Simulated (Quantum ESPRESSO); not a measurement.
**A self-consistent single point of YScO3 (P6_3/mmc, 10 atoms in the cell) with Quantum ESPRESSO**

Level of theory: PBEsol, GBRV 1.5 ultrasoft (PBESOL) pseudopotentials (plane waves; Quantum ESPRESSO).

Input:

```fortran
&CONTROL
    calculation = 'scf'
    prefix = 'scf'
    outdir = './out'
    pseudo_dir = './'
    verbosity = 'high'
    tprnfor = .true.
    tstress = .true.
/
&SYSTEM
    ibrav = 0
    nat = 10
    ntyp = 3
    ecutwfc = 50
    ecutrho = 400
    occupations = 'fixed'
    nbnd = 46
/
&ELECTRONS
    conv_thr = 1.0d-9
/
ATOMIC_SPECIES
Y     88.9058  y_pbesol_v1.4.uspp.F.UPF
Sc    44.9559  sc_pbesol_v1.uspp.F.UPF
O     15.9990  o_pbesol_v1.2.uspp.F.UPF
ATOMIC_POSITIONS {crystal}
Y     0.000000000    0.000000000    0.500000000
Y     0.000000000    0.000000000    0.000000000
Sc    0.666666667    0.333333333    0.750000000
Sc    0.333333333    0.666666667    0.250000000
O     0.666666667    0.333333333    0.583090000
O     0.333333333    0.666666667    0.416910000
O     0.333333333    0.666666667    0.083090000
O     0.666666667    0.333333333    0.916910000
O     0.000000000    0.000000000    0.750000000
O     0.000000000    0.000000000    0.250000000
K_POINTS {automatic}
5 5 2  0 0 0
CELL_PARAMETERS {angstrom}
   3.590589911     0.000000000     0.000000000
  -1.795294955     3.109542077     0.000000000
   0.000000000     0.000000000    12.444240000
```

Log, with long lists cut:

```
     Message from routine setup:
     using ibrav=0 with symmetry is DISCOURAGED, use correct ibrav instead
     G-vector sticks info
     --------------------
     sticks:   dense  smooth     PW     G-vecs:    dense   smooth      PW
     Sum        1273     637    187               126773    44709    7059

     bravais-lattice index     =            0
     lattice parameter (alat)  =       6.7852  a.u.
     unit-cell volume          =     937.6208 (a.u.)^3
     number of atoms/cell      =           10
     number of atomic types    =            3
     number of electrons       =        80.00
     number of Kohn-Sham states=           46
     kinetic-energy cutoff     =      50.0000  Ry
     charge density cutoff     =     400.0000  Ry
     scf convergence threshold =      1.0E-09
     mixing beta               =       0.7000
     number of iterations used =            8  plain     mixing
     Exchange-correlation= SLA  PW   PSX  PSC
                           (   1   4  10   8   0   0   0)

     crystal axes: (cart. coord. in units of alat)
               a(1) = (   1.000000   0.000000   0.000000 )
               a(2) = (  -0.500000   0.866025   0.000000 )
               a(3) = (   0.000000   0.000000   3.465793 )

     reciprocal axes: (cart. coord. in units 2 pi/alat)
               b(1) = (  1.000000  0.577350 -0.000000 )
               b(2) = (  0.000000  1.154701  0.000000 )
               b(3) = (  0.000000 -0.000000  0.288534 )

     ./y_pbesol_v1.4.uspp.F.UPF
     Pseudo is Ultrasoft + core correction, Zval = 11.0
     Using radial grid of  885 points,  6 beta functions with:
     Q(r) pseudized with  8 coefficients,  rinner =    1.200   1.200   1.200
                                                       1.200   1.200

     ./sc_pbesol_v1.uspp.F.UPF
     Pseudo is Ultrasoft + core correction, Zval = 11.0
     Using radial grid of  849 points,  6 beta functions with:
   [... lines left out ...]
         9        O      tau(   9) = (  0.0000000  0.0000000  0.7500000  )
        10        O      tau(  10) = (  0.0000000  0.0000000  0.2500000  )

     number of k points=    10
                       cart. coord. in units 2pi/alat
        k(    1) = (   0.0000000   0.0000000   0.0000000), wk =   0.0400000
        k(    2) = (   0.0000000   0.0000000  -0.1442671), wk =   0.0400000
        k(    3) = (   0.0000000   0.2309401   0.0000000), wk =   0.2400000
        k(    4) = (   0.0000000   0.2309401  -0.1442671), wk =   0.2400000
        k(    5) = (   0.0000000   0.4618802   0.0000000), wk =   0.2400000
        k(    6) = (   0.0000000   0.4618802  -0.1442671), wk =   0.2400000
        k(    7) = (   0.2000000   0.3464102   0.0000000), wk =   0.2400000
        k(    8) = (   0.2000000   0.3464102  -0.1442671), wk =   0.2400000
        k(    9) = (   0.2000000   0.5773503   0.0000000), wk =   0.2400000
        k(   10) = (   0.2000000   0.5773503  -0.1442671), wk =   0.2400000

     Dense  grid:   126773 G-vectors     FFT dimensions: (  45,  45, 150)

     Smooth grid:    44709 G-vectors     FFT dimensions: (  32,  32, 108)

     Initial potential from superposition of free atoms

     starting charge      79.9872, renormalised to      80.0000
     Self-consistent Calculation

     iteration #  1     ecut=    50.00 Ry     beta= 0.70
     Davidson diagonalization with overlap

---- Real-time Memory Report at c_bands before calling an iterative solver
           453 MiB given to the printing process from OS
           131 MiB allocation reported by mallinfo(arena+hblkhd)
------------------
     ethr =  1.00E-02,  avg # of iterations =  2.0

     total energy              =    -567.18458136 Ry
     estimated scf accuracy    <       3.45982544 Ry

     iteration #  2     ecut=    50.00 Ry     beta= 0.70
     Davidson diagonalization with overlap

---- Real-time Memory Report at c_bands before calling an iterative solver
           525 MiB given to the printing process from OS
           174 MiB allocation reported by mallinfo(arena+hblkhd)
------------------
     ethr =  4.32E-03,  avg # of iterations =  5.7

     total energy              =    -566.16809129 Ry
     estimated scf accuracy    <      12.95480150 Ry

     iteration #  3     ecut=    50.00 Ry     beta= 0.70
   [... lines left out ...]
------------------
     ethr =  4.32E-03,  avg # of iterations =  4.7

     total energy              =    -568.89705995 Ry
     estimated scf accuracy    <       0.49264208 Ry

   [... 9 blocks of this kind left out ...]

     iteration # 13     ecut=    50.00 Ry     beta= 0.70
     Davidson diagonalization with overlap

---- Real-time Memory Report at c_bands before calling an iterative solver
           541 MiB given to the printing process from OS
           185 MiB allocation reported by mallinfo(arena+hblkhd)
------------------
     ethr =  5.49E-11,  avg # of iterations =  3.9

     total energy              =    -568.93738598 Ry
     estimated scf accuracy    <          1.8E-09 Ry

     iteration # 14     ecut=    50.00 Ry     beta= 0.70
     Davidson diagonalization with overlap

---- Real-time Memory Report at c_bands before calling an iterative solver
           541 MiB given to the printing process from OS
           185 MiB allocation reported by mallinfo(arena+hblkhd)
------------------
     ethr =  2.27E-12,  avg # of iterations =  4.0
     End of self-consistent calculation

          k = 0.0000 0.0000 0.0000 (  5663 PWs)   bands (ev):

   -39.2682 -39.2682 -31.8598 -31.8597 -18.0258 -18.0210 -18.0039 -18.0039
   -18.0039 -18.0039 -12.3415 -12.2933 -11.6671 -11.6671 -11.6670 -11.6670
    -8.5253  -8.3733  -7.9611  -7.8285  -7.0243  -6.7517   4.6368   4.9895
     5.0463   5.0463   5.0868   5.0868   5.4054   5.4054   5.5734   5.5734
     5.8500   6.1120   6.8688   7.2265   7.2265   7.4849   7.4849   7.9063
    11.7856  12.2776  12.8663  12.8663  13.3408  13.3408

     occupation numbers
     1.0000   1.0000   1.0000   1.0000   1.0000   1.0000   1.0000   1.0000
     1.0000   1.0000   1.0000   1.0000   1.0000   1.0000   1.0000   1.0000
     1.0000   1.0000   1.0000   1.0000   1.0000   1.0000   1.0000   1.0000
     1.0000   1.0000   1.0000   1.0000   1.0000   1.0000   1.0000   1.0000
     1.0000   1.0000   1.0000   1.0000   1.0000   1.0000   1.0000   1.0000
     0.0000   0.0000   0.0000   0.0000   0.0000   0.0000

          k = 0.0000 0.0000-0.1443 (  5608 PWs)   bands (ev):

   -39.2682 -39.2682 -31.8597 -31.8597 -18.0234 -18.0234 -18.0039 -18.0039
   -18.0039 -18.0039 -12.3176 -12.3176 -11.6671 -11.6671 -11.6671 -11.6671
    -8.4468  -8.4468  -7.9111  -7.9111  -6.8741  -6.8741   4.8205   4.8205
     5.0637   5.0637   5.0637   5.0637   5.4884   5.4884   5.4884   5.4884
     5.8826   5.8826   7.3582   7.3582   7.3582   7.3582   7.4677   7.4677
    12.0420  12.0420  13.0804  13.0804  13.0805  13.0805

     occupation numbers
     1.0000   1.0000   1.0000   1.0000   1.0000   1.0000   1.0000   1.0000
     1.0000   1.0000   1.0000   1.0000   1.0000   1.0000   1.0000   1.0000
     1.0000   1.0000   1.0000   1.0000   1.0000   1.0000   1.0000   1.0000
     1.0000   1.0000   1.0000   1.0000   1.0000   1.0000   1.0000   1.0000
     1.0000   1.0000   1.0000   1.0000   1.0000   1.0000   1.0000   1.0000
     0.0000   0.0000   0.0000   0.0000   0.0000   0.0000

   [... 8 blocks of this kind left out ...]

     highest occupied, lowest unoccupied level (ev):     7.9063   11.3888

!    total energy              =    -568.93738598 Ry
   [... lines left out ...]
     hartree contribution      =     119.26325860 Ry
     xc contribution           =    -124.51130918 Ry
     ewald contribution        =    -403.27608437 Ry

     convergence has been achieved in  14 iterations

     Forces acting on atoms (cartesian axes, Ry/au):

     atom    1 type  1   force =     0.00000000    0.00000000   -0.00000000
     atom    2 type  1   force =     0.00000000    0.00000000   -0.00000000
     atom    3 type  2   force =    -0.00000000    0.00000000    0.00000000
     atom    4 type  2   force =    -0.00000000   -0.00000000    0.00000000
     atom    5 type  3   force =    -0.00000000   -0.00000000   -0.00468042
     atom    6 type  3   force =     0.00000000    0.00000000    0.00468042
     atom    7 type  3   force =     0.00000000   -0.00000000   -0.00468042
     atom    8 type  3   force =     0.00000000    0.00000000    0.00468042
     atom    9 type  3   force =     0.00000000   -0.00000000    0.00000000
     atom   10 type  3   force =     0.00000000   -0.00000000    0.00000000

     Total force =     0.009361     Total SCF correction =     0.000012

          total   stress  (Ry/bohr**3)                   (kbar)     P=      -66.69
  -0.00045754   0.00000000   0.00000000          -67.31        0.00        0.00
   0.00000000  -0.00045754   0.00000000            0.00      -67.31        0.00
   0.00000000   0.00000000  -0.00044492            0.00        0.00      -65.45

   JOB DONE.
```

The run converged in 14 iterations.

The starting cell comes from a database of computed structures (which also holds hypothetical and non-ambient phases and stackings), without a prior relaxation at this level. With a pressure of about -7 GPa the cell is away from its equilibrium volume at this level.

Cost on one core of a shared machine: roughly 2 min.
